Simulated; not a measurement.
Cell of (AlAs)4/(InAs)10 zinc blende (001) superlattice on InAs, relaxed at this level with a, b, angles of the cell held:

```
CELL_PARAMETERS angstrom
      4.37775     0.00000     0.00000
      0.00000     4.37775     0.00000
      0.00000     0.00000    41.35706
ATOMIC_POSITIONS crystal
  Al 0.00000 0.00000 0.00189
  As 0.50000 0.00000 0.03364
  Al 0.50000 0.50000 0.06537
  As 0.00000 0.50000 0.09711
  Al 0.00000 0.00000 0.12885
  As 0.50000 0.00000 0.16058
  Al 0.50000 0.50000 0.19233
  As 0.00000 0.50000 0.22354
  In 0.00000 0.00000 0.26115
  As 0.50000 0.00000 0.29841
  In 0.50000 0.50000 0.33572
  As 0.00000 0.50000 0.37306
  In 0.00000 0.00000 0.41040
  As 0.50000 0.00000 0.44775
  In 0.50000 0.50000 0.48509
  As 0.00000 0.50000 0.52244
  In 0.00000 0.00000 0.55977
  As 0.50000 0.00000 0.59711
  In 0.50000 0.50000 0.63445
  As 0.00000 0.50000 0.67179
  In 0.00000 0.00000 0.70913
  As 0.50000 0.00000 0.74647
  In 0.50000 0.50000 0.78382
  As 0.00000 0.50000 0.82116
  In 0.00000 0.00000 0.85850
  As 0.50000 0.00000 0.89582
  In 0.50000 0.50000 0.93308
  As 0.00000 0.50000 0.97068
```

These are PBE (plane waves to 420 eV, PAW) values and carry that method's errors. Scalar-relativistic, without spin–orbit coupling. Its k-point mesh 7×7×1, Fermi–Dirac width 0.01 eV.

Question: Give the plane-averaged electrostatic potential energy of an electron along the normal (the smooth PAW potential), about its mean over the cell.

Answer: 
```tsv
z (Å)	V (eV)
0.000	0.75
0.718	-0.43
1.436	1.50
2.154	-0.34
2.728	0.80
3.446	-0.29
4.164	1.33
4.882	-0.04
5.600	0.51
6.318	0.71
7.036	0.39
7.754	0.65
8.329	0.13
9.047	1.31
9.765	0.59
10.483	-1.74
11.201	-1.44
11.919	0.97
12.637	1.44
13.211	-0.41
13.929	-2.27
14.647	-0.15
15.365	2.02
16.083	0.22
16.801	-2.12
17.519	-0.83
18.094	0.99
18.812	1.45
19.530	-0.89
20.248	-2.09
20.966	0.27
21.684	2.01
22.402	-0.19
23.120	-2.27
23.694	-0.84
24.412	1.49
25.130	0.94
25.848	-1.46
26.566	-1.70
27.284	0.72
28.002	1.70
28.577	-0.18
29.295	-2.27
30.013	-0.37
30.731	1.90
31.449	0.47
32.167	-1.94
32.885	-1.15
33.459	0.72
34.177	1.71
34.895	-0.60
35.613	-2.21
36.331	0.02
37.049	2.05
37.767	0.00
38.485	-2.22
39.059	-1.14
39.777	1.06
40.495	0.63
41.213	0.57
```
